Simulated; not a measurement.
# A computed series for Mg3Sb2: element substitutions

Start from Mg₃Sb₂ (space group P-3m1, No. 164; a = 4.596 Å, c = 7.272 Å).

Each row replaces one element on all its sites; cell and atoms are relaxed.

Computed with PBE (PAW; 420 eV plane waves; no spin-orbit coupling).

### Question
Only one of these has no band gap. Which?
A) Mg → Ca
B) Sb → Te
C) Sb → Sn

### Answer
C, Sb → Sn. Computed: Sb → Sn: zero; Sb → Te: 0.58 eV; Mg → Ca: 0.80 eV

Spin-orbit coupling, missing from the scalar runs, can matter with Sb and Te. Whether these cells are dynamically stable was not tested. As relaxed here, Mg3Sn2, Mg3Te2 and Ca3Sb2 are hypothetical phases, not in the database extracts checked. Mg3Te2 changed shape or symmetry markedly on relaxing and may have left the parent's structure type. A zero or small gap of Mg3Sb2 can be the functional's error rather than a property of the material.
